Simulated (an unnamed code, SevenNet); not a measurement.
**AlB2-type AlB₂: properties by level of theory**

Reference values: lattice constant a 3.006 Å (measured, 300 K, not corrected to a static lattice, Al-deficient sample, Al0.89B2; as tabulated in Loa et al. (2002), arXiv:cond-mat/0206051); lattice parameter c 3.255 Å (measured, 300 K, not corrected to a static lattice, Al-deficient sample, Al0.89B2; as tabulated in Loa et al. (2002), arXiv:cond-mat/0206051).

```tsv
level (code)	lattice constant a (Å)	c axis length (Å)
SevenNet-l3i5	3.007	3.278
PBE-D4 (unnamed code)	2.981	3.239
PBEsol-D3(BJ) (unnamed code)	2.976	3.226
rVV10 (unnamed code)	3.005	3.295
B3LYP (VWN-RPA form) (unnamed code)	2.999	3.307
LC-ωPBE (unnamed code)	2.975	3.236
```

Differences from the reference values (errors of the level alone only where the reference is corrected to a static lattice):

```csv
level,lattice constant a (%),lattice parameter c (%)
SevenNet-l3i5,+0.03,+0.71
PBE-D4,-0.83,-0.49
PBEsol-D3(BJ),-1.00,-0.89
rVV10,-0.03,+1.23
B3LYP (VWN-RPA form),-0.23,+1.60
LC-ωPBE,-1.03,-0.58
```

Nearest: lattice constant a, not ranked (reference at room or unstated temperature); lattice parameter c, not ranked (reference at room or unstated temperature).

Machine-learned potentials (SevenNet-l3i5) are trained on DFT data: a solid inside that data is no test of them.

The unnamed code's density-functional and Hartree–Fock values are scalar-relativistic unless marked +SOC, with PAW data made under PBE.

Differences are worked out from the printed values.

Computed values are for the static lattice.

The unnamed code is an electronic-structure program.
